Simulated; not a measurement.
Starting structure for N on the 1x1 (111) surface of fcc Au (the real clean face reconstructs), one in a 2x2 cell, started at the site 'bridge Au-Au (span 2.9 Å)'.

```xyz
17
Lattice="5.8792 0.0000 0.0000 -2.9396 5.0915 0.0000 0.0000 0.0000 26.5000" Properties=species:S:1:pos:R:3 pbc="T T T"
Au     0.0000     1.6972     9.6496
Au    -1.4698     4.2429     9.6496
Au     2.9396     1.6972     9.6496
Au     1.4698     4.2429     9.6496
Au     1.4698     0.8486    12.0651
Au     0.0000     3.3943    12.0651
Au     4.4094     0.8486    12.0651
Au     2.9396     3.3943    12.0651
Au     0.0000     0.0000    14.4349
Au    -1.4698     2.5458    14.4349
Au     2.9396     0.0000    14.4349
Au     1.4698     2.5458    14.4349
Au     0.0000     1.6972    16.8504
Au    -1.4698     4.2429    16.8504
Au     2.9396     1.6972    16.8504
Au     1.4698     4.2429    16.8504
N      0.7349     0.4243    18.3904
```

These are PBE (plane waves to 420 eV, PAW) values and carry that method's errors.

Model: 17-atom slab, 7.2 Å thick at the start under the adsorbate (thin: gaps and levels are the slab's own), 6x6x1 mesh, Fermi-Dirac 0.1 eV, dipole correction, 8 atoms held, the rest relaxed; start symmetry kept, larger cells not searched; spin-polarised, no spin-orbit, no U, no dispersion correction. Held atoms (counted from 1): 1, 2, 3, 4, 5, 6, 7, 8.

Problem. Which atoms move most when this structure relaxes, how far, and what energy is gained?

Solution. the energy falls by 1.05 eV. At the end it is bonded to 3 Au. In PBE it is, or lies within 0.03 eV of, the lowest of the starts that converged. Moves over a fifth of the largest (Å, atoms counted from 1):

| atom | Δx | Δy | Δz |
|---|---|---|---|
| N17 | 0.70 | 0.41 | -0.42 |

Path of the relaxation:

| step | E − E_final (eV) | largest force component (eV/Å) |
|---|---|---|
| 1 | 1.053 | 1.659 |
| 2 | 0.836 | 1.180 |
| 3 | 0.630 | 0.834 |
| 4 | 0.351 | 1.132 |
| 5 | 0.097 | 0.340 |
| 6 | 0.009 | 0.124 |
| 7 | 0.000 | 0.020 |
| 8 | 0.000 | 0.020 |
